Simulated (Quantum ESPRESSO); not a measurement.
## σxx against uniaxial strain in CsCl-type PdIn (space group 221): C11 (Quantum ESPRESSO, PBE)

```xyz
2
Lattice="3.2597 0.0000 0.0000 0.0000 3.3094 0.0000 0.0000 0.0000 3.3094" Properties=species:S:1:pos:R:3 pbc="T T T"
In     1.6299     1.6547     1.6547
Pd     0.0000     0.0000     0.0000
```

Method: PBE, PSlibrary PAW (PBE) pseudopotentials (plane waves; Quantum ESPRESSO). Settings: ecutwfc = 65 Ry; ecutrho = 780 Ry; occupations = smearing; smearing = fermi-dirac; degauss = 0.0036749 Ry; potentials = {In: In.pbe-dn-kjpaw_psl.1.0.0.UPF, Pd: Pd.pbe-n-kjpaw_psl.1.0.0.UPF}; K_POINTS = automatic 20 20 20 0 0 0; conv_thr = 1e-10 Ry; mixing_beta = 0.4. The cell above is the first row's. The rows stretch one cube axis (x) by the strain ε and hold the other two. Stress is positive in tension. In all rows fractional positions and the k mesh are held.

```csv
ε (%),σxx (GPa)
-1.5,?
-1.0,-1.05
-0.5,-0.37
0.0,0.27
0.5,0.90
1.0,1.50
1.5,2.07
2.0,2.61
```

Taking a parabola for σxx over the 7 complete rows: Least squares gives σxx = 0.276 + 1.2736·ε - 0.0529·ε². Residuals (row less fit): 0.000, 0.004, -0.006, 0.000, 0.003, 0.003, -0.002; standard error 0.004 (degrees of freedom: 4). The slope at ε = 0, 1.2736 GPa per cent, gives C11 ≈ 100 × 1.2736 = 127 GPa, for the static lattice.

### Question
Predict the withheld σxx at ε = -1.5 from the fit, and compare with the calculation.

### Answer
σxx = 0.276 + 1.2736 × (-1.5) - 0.0529 × (-1.5)² = -1.753 GPa. The calculation gives -1.75 GPa, which the fit meets to the printed digits. The row lies outside the fitted rows, so this is an extrapolation. From the scatter of the fitted rows alone, a prediction at this place has a standard error of 0.008 GPa, so the miss is 0.4 times that.

Carrying the step between the two nearest rows on in a straight line would have given -1.73, off by 0.02; series whose last step already gives the withheld value aren't shown. The reference cell has the volume at which an earlier scan in this program and functional put its minimum by a fit. The runs keep the symmetry of the cell, so they don't test it for distortions. The unstrained cell stands at a pressure of -0.27 GPa, and the constants belong to that pressure. By symmetry this strain leaves no force on the atoms; the largest in the rows is 0.000 eV/Å. Spin polarisation is off. Without a gap such slopes are sensitive to mesh and smearing. Cutoffs and mesh are single choices, not tested for convergence of this quantity. Series with a scatter that would blur these digits, or in which a gap closes, are not shown. Strain series were run only where this level's volume lies within 10 % of a first guess from the measured size.
